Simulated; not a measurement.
A periodic model of amorphous Si21O42 on fcc Ir (111): Atoms 1 to 48 are the crystal's; the lateral cell is the crystal's, and c was relaxed. No test for moments was run.

```
Ir16O14Si7
1.0
    8.21159     0.00000     0.00000
    0.00000     9.48193     0.00000
    0.00000     0.00000    21.82897
Ir Si O
48 21 42
Direct
  0.00174   0.16880   0.02076
  0.16884   0.41744   0.01935
  0.00446   0.67422   0.02013
  0.17160   0.92367   0.01106
  0.33798   0.17007   0.02060
  0.50649   0.42024   0.01895
  0.33945   0.66685   0.01568
  0.50770   0.92450   0.01940
  0.66243   0.17166   0.00868
  0.83986   0.41811   0.01951
  0.66954   0.67748   0.01527
  0.83293   0.92918   0.01904
  0.17051   0.08565   0.11774
  0.00350   0.33861   0.12025
  0.17264   0.58666   0.11917
  0.00434   0.83995   0.11822
  0.50352   0.08857   0.11992
  0.33682   0.33860   0.11952
  0.50326   0.58758   0.11735
  0.33435   0.83712   0.11560
  0.83436   0.08940   0.12004
  0.66730   0.33878   0.12039
  0.83580   0.58867   0.11948
  0.66905   0.83739   0.11949
  0.00401   0.00644   0.21975
  0.17026   0.25492   0.21933
  0.99988   0.50580   0.21965
  0.17048   0.75474   0.21884
  0.33721   0.00502   0.22017
  0.50282   0.25649   0.22447
  0.33754   0.50493   0.22152
  0.50145   0.75807   0.22126
  0.66853   0.00565   0.21901
  0.83264   0.25445   0.22161
  0.66504   0.50405   0.22168
  0.83707   0.75621   0.21901
  0.00330   0.17253   0.32078
  0.16303   0.42265   0.31920
  0.00246   0.67139   0.32031
  0.16926   0.92288   0.31945
  0.32506   0.17369   0.31920
  0.49897   0.42667   0.32647
  0.33187   0.67658   0.31958
  0.50705   0.92073   0.32334
  0.67447   0.16955   0.32221
  0.83697   0.42358   0.32067
  0.67322   0.67370   0.31904
  0.84308   0.91884   0.31837
  0.92763   0.42835   0.91797
  0.07199   0.25356   0.64656
  0.87987   0.07085   0.56499
  0.67336   0.17410   0.77677
  0.71929   0.62379   0.51750
  0.85746   0.43790   0.73307
  0.40490   0.79890   0.51025
  0.08275   0.87280   0.86105
  0.04487   0.77146   0.53678
  0.84742   0.71845   0.93060
  0.50917   0.40158   0.48005
  0.59210   0.12972   0.64741
  0.32174   0.48094   0.89073
  0.43022   0.86471   0.64348
  0.14578   0.58207   0.78692
  0.10746   0.76404   0.67603
  0.41618   0.39762   0.61246
  0.63326   0.25004   0.90575
  0.63315   0.62925   0.65987
  0.57905   0.07774   0.47114
  0.99975   0.01353   0.74331
  0.69652   0.46183   0.49265
  0.57745   0.78834   0.68105
  0.21186   0.76358   0.49371
  0.15866   0.62461   0.71505
  0.55311   0.12794   0.72061
  0.89931   0.68800   0.49967
  0.61227   0.04374   0.39813
  0.77139   0.06615   0.62865
  0.82999   0.07285   0.77048
  0.39987   0.44883   0.54071
  0.96593   0.86247   0.70727
  0.48201   0.37841   0.90751
  0.88921   0.85227   0.88470
  0.00881   0.19907   0.57872
  0.71874   0.33821   0.76285
  0.43906   0.45959   0.41553
  0.30293   0.49695   0.81625
  0.45966   0.02303   0.61851
  0.56577   0.28271   0.61603
  0.76809   0.58169   0.71011
  0.19035   0.92285   0.91937
  0.40550   0.76913   0.58307
  0.12660   0.72039   0.82959
  0.99200   0.93473   0.54925
  0.44405   0.96167   0.49188
  0.08788   0.12683   0.69734
  0.13715   0.40997   0.91328
  0.81823   0.30724   0.88312
  0.34509   0.63191   0.92416
  0.93966   0.36605   0.67274
  0.47349   0.52538   0.65788
  0.10658   0.98728   0.80569
  0.71511   0.63217   0.59188
  0.06977   0.70843   0.60645
  0.75293   0.08087   0.50751
  0.26409   0.86824   0.68192
  0.58445   0.15826   0.84364
  0.56479   0.71033   0.48534
  0.86625   0.57783   0.88646
  0.24748   0.32977   0.63723
  0.49894   0.23078   0.47910
  0.99358   0.47000   0.78601
```

Computed with PBE, scalar-relativistic without spin-orbit coupling (plane waves to 420 eV, PAW).

The film was packed at random, melted and quenched on the CHGNet potential while the crystal's atoms were held, annealed with the faces free, and all was then relaxed with DFT. O atoms were pushed apart under 1.9 Å during the dynamics, to hinder bonds among them. The hot cell started wider than the set density and was brought back towards it in steps. It is the lowest in DFT energy of 8 quenches. It is a model cell: composition and starting density were chosen by hand. No dispersion term was used.

Neighbours within Ir-Ir 3.10 Å, Ir-Si 2.77 Å, Ir-O 2.48 Å, Si-Si 2.60 Å, Si-O 1.92 Å, O-O 1.58 Å count as bonded. Two cations that share two anions don't count as bonded, nor two that share one unless they lie closer than Ir-Ir 3.02 Å, Ir-Si 2.70 Å, Si-Si 2.38 Å.

Task: Which bonds join crystal and film, and how many per nm² of interface (two interfaces a cell)?

Result: Ir-O: 7 (4.5 per nm²), Ir-Si: 4 (2.6 per nm²).

Task: Give the coordination and bond lengths of the film's atoms.

Result: 
- Mean coordination of Si by anions = 3.81 (1 with 2, 2 with 3, 18 with 4); 4 close contacts or bonds to cations besides
- Mean coordination of O = 2.07 (39 with 2, 3 with 3)
- Mean Si-O bond = 1.640 Å (spread 0.025 Å, 80 counted)
- Bond angle at Si = mean 109.4°, spread 6.5°
- Bond angle at O = mean 132.8°, spread 18.9°

Task: How many Si atoms have 0, 1, 2, 3 and 4 or more oxygen neighbours?

Result: 2: 1, 3: 2, 4: 18.
